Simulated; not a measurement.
Cell and atoms of amorphous Al28O42Cu:

```xyz
71
Lattice="9.2737 0.0000 0.0000 0.0000 9.2737 0.0000 0.0000 0.0000 9.2737" Properties=species:S:1:pos:R:3 pbc="T T T"
Al     8.0974     1.6809     2.2243
Al     5.1469     5.4987     1.4281
Al     7.8141     5.5911     8.5978
Al     4.7033     9.1994     2.8556
Al     3.3660     7.6448     0.6346
Al     6.7524     2.0218     8.4739
Al     8.9431     2.7545     4.4233
Al     1.3705     7.3014     7.5071
Al     6.1064     6.7887     4.2112
Al     1.9114     1.3983     9.1183
Al     4.8352     6.2209     7.2453
Al     1.5692     0.2629     2.6820
Al     5.2003     2.3928     1.1840
Al     9.1011     7.8395     0.9962
Al     7.8860     4.9264     2.1365
Al     3.6205     9.1697     7.0742
Al     8.6237     0.1359     7.7153
Al     2.7855     3.2974     2.2726
Al     5.9898     8.1500     9.0021
Al     7.6267     9.0495     4.6313
Al     2.0928     4.7720     8.8724
Al     3.9920     3.1067     7.3082
Al     9.1694     6.0712     5.0220
Al     3.0197     7.2671     4.6890
Al     6.8661     4.1271     6.1893
Al     1.7396     6.1687     2.2991
Al     0.2486     3.1177     7.5844
Al     2.1942     2.1459     5.0784
O      1.8897     4.5752     1.4251
O      7.6627     1.4730     3.9650
O      2.2688     6.5627     8.8530
O      5.0245     8.1167     7.3742
O      3.6390     6.4681     2.1258
O      3.3345     1.5372     6.3526
O      5.0028     2.3187     8.6272
O      9.1407     6.2313     1.9468
O      1.6851     7.9867     1.6506
O      2.8318     3.3496     3.9965
O      6.6054     5.5939     7.1875
O      0.3699     8.2879     8.5718
O      6.9212     4.7256     0.6358
O      8.9766     0.1474     1.9452
O      2.8970     9.2546     8.6959
O      0.1873     4.6259     8.5487
O      6.9773     0.2959     8.3357
O      8.1562     4.4528     4.9542
O      4.3552     3.8809     1.4953
O      0.2518     6.3146     6.6709
O      5.9768     8.5709     3.9022
O      4.8810     8.7523     1.1224
O      1.0295     1.3167     4.0167
O      4.9391     6.5482     9.1980
O      0.2358     1.5449     8.4611
O      3.1285     8.8106     3.6581
O      4.8228     1.6597     2.7319
O      3.6291     4.8640     7.5493
O      7.5430     7.2507     0.1101
O      2.5100     7.9875     6.2815
O      1.5356     6.3410     4.1225
O      8.5566     0.0769     6.0364
O      5.3056     3.3751     6.0449
O      6.9245     2.0446     0.9895
O      2.2041     1.6508     1.5860
O      6.3113     5.6638     2.8545
O      0.7819     2.9322     5.8974
O      7.6802     3.0123     7.3462
O      8.7049     3.3556     2.6453
O      4.6204     6.5054     5.2345
O      2.2879     2.9919     8.3384
O      7.8535     7.1913     4.5517
Cu     5.0937     2.6187     4.3510
```

Level of theory: PBE, scalar-relativistic without spin-orbit coupling (plane waves to 420 eV, PAW).

It comes from a melt-quench run on a machine-learned potential (CHGNet), relaxed afterwards by DFT. O atoms were pushed apart under 1.9 Å during the dynamics, to hinder bonds among them. The hot cell started wider than the set density and was brought back towards it in steps. It is the lowest in DFT energy of 2 quenches. It is a model cell: composition and starting density were chosen by hand, and all elements were melted together. No dispersion term was used. Its density started from a set value of 3.19 and ended at 3.10 g/cm³. The quench (nominally 280 K/ps over its main leg) was far faster than any real one, so the model tends to hold more defects than a real film. Values belong to this one cell and scatter from quench to quench. The volume was free in the relaxation, at fixed shape. Stress components on the final sampling reach 1.6 GPa. On a 2×2×2 Γ-centred mesh force components of up to 0.16 eV/Å stay, since the relaxation ran on the zone centre alone.

Cut-offs for bonds: Al-Al 2.66 Å, Al-O 2.28 Å, Al-Cu 2.78 Å, O-O 1.58 Å, O-Cu 2.38 Å, Cu-Cu 2.90 Å. Two cations that share two anions don't count as bonded, nor two that share one unless they lie closer than Al-Al 2.59 Å, Al-Cu 2.71 Å, Cu-Cu 2.82 Å.

**Question.** Give the coordination numbers, mean bond lengths and angles.

**Answer.** 
```json
{
  "Mean coordination of Al by anions": "4.43 (17 with 4, 10 with 5, 1 with 6)",
  "Mean coordination of O": "3.00 (3 with 2, 36 with 3, 3 with 4)",
  "Mean coordination of Cu by anions": "2.00 (1 with 2)",
  "Mean Al-O bond": "1.847 Å (spread 0.085 Å, 124 counted)",
  "Mean O-Cu bond": "1.884 Å (spread 0.017 Å, 2 counted)",
  "Bond angle at Al": "mean 107.7°, spread 21.2°",
  "Bond angle at O": "mean 116.8°, spread 14.5°"
}
```

**Question.** List the pairs of like atoms that count as bonded by the rules above.

**Answer.** There are none by these rules.
